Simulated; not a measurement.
# Dissociation and addition of adsorbates on AlN surfaces

Thin periodic slabs, each step in the surface cell of its own model. Computed with PBE-D3(BJ) (plane waves to 420 eV, PAW). Each barrier is the saddle point's height over the relaxed start (climbing-image NEB, finished by a saddle search where needed); no vibrational corrections are included. Cells are small and meshes coarse, so shifts of a tenth of an eV or more with better settings are possible. Spin is allowed only where an open shell was expected (on metallic slabs mostly not); no spin-orbit coupling or Hubbard U; saddle order mostly unchecked; each end was relaxed from one prepared geometry.

| step | reaction energy (eV) | barrier (eV) |
|---|---|---|
| wurtzite AlN(10-10): C2H2 binds by two atoms to two surface sites (to an N site 1.8 Å from the first) | -1.43 | 0.30 |
| wurtzite AlN(10-10): C2H4 binds by two atoms to two surface sites (to an N site 3.2 Å from the first) | -0.72 | 0.10 |
| wurtzite AlN(10-10): C2H4 binds by two atoms to two surface sites (to an N site 1.8 Å from the first) | -0.83 | 0.16 |
| wurtzite AlN(10-10): CH4 dissociates at its C-H bond, C on Al and H on N (to an N site 3.2 Å from the first) | -0.66 | 0.42 |
| wurtzite AlN(10-10): CH4 dissociates at its C-H bond, C on Al and H on N (to an N site 1.8 Å from the first) | -1.06 | ? |

**Question.** Fit a straight line of barrier against reaction energy to the complete rows, predict the missing barrier, and say how far such a line can be trusted here.

**Answer.** Means: reaction energy -0.910, barrier 0.245 eV. Sum of products of deviations -0.019, sum of squared deviations of the reaction energy 0.375, so slope = -0.05 and intercept = 0.20 eV; the rows scatter about the line by 0.12 eV (root mean square). Prediction: -0.05 x (-1.06) + 0.20 = 0.25 eV. The computed barrier is 0.65 eV, a miss of 0.40 eV, more than the scatter of the fit. The scatter is nearly as large as the spread of the barriers (0.12 eV), so the reaction energy explains little in this set.
